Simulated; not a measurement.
System: ZnGa2Se4 (I-4, No. 82, 7 atoms in the cell; start mp-15776). Method: PBEsol (PAW).

Run with plane-wave cutoff 500 eV, 10×10×10 k mesh, Fermi–Dirac smearing 0.05 eV, scalar-relativistic PAW data made under PBE.

Cell (relaxed at this level):

```cif
data_Ga2Se4Zn
_chemical_formula_sum 'Zn1 Ga2 Se4'
_space_group_name_H-M_alt 'P 1'
_space_group_IT_number 1
_cell_length_a 6.68087
_cell_length_b 6.68087
_cell_length_c 6.68087
_cell_angle_alpha 131.321
_cell_angle_beta 131.321
_cell_angle_gamma 71.303
loop_
_space_group_symop_operation_xyz
  'x, y, z'
loop_
_atom_site_label
_atom_site_type_symbol
_atom_site_fract_x
_atom_site_fract_y
_atom_site_fract_z
_atom_site_occupancy
Zn1 Zn 0.50000 0.50000 0.00000 1
Ga1 Ga 0.25000 0.75000 0.50000 1
Ga2 Ga 0.00000 0.00000 0.00000 1
Se1 Se 0.63424 0.12943 0.03248 1
Se2 Se 0.87057 0.90305 0.50481 1
Se3 Se 0.09695 0.60176 0.96752 1
Se4 Se 0.39824 0.36576 0.49519 1
```

Task: Estimate the band gap that the calculation returns.

Result: 
- band gap: 1.45 eV (on the SCF k mesh)

Note: the relaxation could not lower the start's symmetry, so the cell can be a saddle point above a distorted one.

Spin–orbit coupling is not included.

Computed values are for the static lattice.

A start named mp-… is a Materials Project structure, which need not be a measured phase.
